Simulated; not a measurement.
The reference is Zn in the hcp (Mg type) structure (space group P6_3/mmc, No. 194; relaxed with 0.1 eV smearing).

```xyz
2
Lattice="2.6129 0.0000 0.0000 -1.3065 2.2629 0.0000 0.0000 0.0000 4.7815" Properties=species:S:1:pos:R:3 pbc="T T T"
Zn     1.3065     0.7543     3.5861
Zn     0.0000     1.5086     1.1954
```

Cartesian axes are those of the cell as printed.

Computed with plane-wave PAW DFT at the PBEsol level (unnamed code 420 eV), scalar-relativistic without spin-orbit coupling.

Now apply this change: uniaxial strain ε_zz = +1.00 %, all other strain components held at zero; the atoms relax in the strained cell.

Problem. Predict the stress tensor and what it implies for the stiffness.

Solution. Stress of the strained cell less that of the base (GPa, compression positive):
```
   -0.5     0.0     0.0
    0.0    -0.5     0.0
    0.0     0.0    -0.9
```

Then −Δσ_ii/ε with ε = 0.0100 gives relaxed-ion elastic constants: C33 ≈ 94 GPa, C13 ≈ 53 GPa and C23 ≈ 53 GPa.

Stability against distortions was not tested.
